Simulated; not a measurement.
LiCl, pressure series

Base system: LiCl in the rock salt structure (space group Fm-3m, No. 225; a = 5.150 Å).

Cell and atoms are relaxed at each pressure.

Level of theory: PBE, spin-orbit coupling left out.

| variant | band gap | electron mass | volume per atom | width of the top valence band |
|---|---|---|---|---|
| base | 6.26 eV | 0.47 mₑ (at Γ) | 17.08 Å³ | 1.08 eV |
| pressure −2 GPa | 5.86 eV | 0.46 mₑ (at Γ) | 18.38 Å³ | 0.95 eV |
| pressure −1 GPa | 6.07 eV | 0.47 mₑ (at Γ) | 17.66 Å³ | 1.02 eV |
| pressure 0.3 GPa | ? | 0.47 mₑ (at Γ) | ? | 1.10 eV |
| pressure 0.7 GPa | 6.38 eV | 0.47 mₑ (at Γ) | 16.72 Å³ | 1.12 eV |
| pressure 1.5 GPa | 6.51 eV | 0.48 mₑ (at Γ) | 16.36 Å³ | 1.16 eV |
| pressure 3 GPa | 6.73 eV | 0.47 mₑ (at Γ) | 15.77 Å³ | 1.24 eV |
| pressure 5 GPa | 6.84 eV | 1.1 mₑ along k, 0.33 mₑ across (at L) | 15.13 Å³ | 1.32 eV |
| pressure 7.5 GPa | 6.87 eV | 1.1 mₑ along k, 0.32 mₑ across (at L) | 14.48 Å³ | 1.42 eV |
| pressure 10 GPa | 6.90 eV | 1.1 mₑ along k, 0.31 mₑ across (at L) | 13.94 Å³ | 1.52 eV |

Question: Complete the table.

Answer: 
- pressure 0.3 GPa, band gap: 6.31 eV
- pressure 0.3 GPa, volume per atom: 16.92 Å³

Load acts through the strain it causes; cell and atoms are relaxed under it. Masses are band curvatures over ±0.01 Å⁻¹ around the edge. Along k means along the line from Γ to the band edge. No phonon test of stability was made. No other phases were tried under pressure.
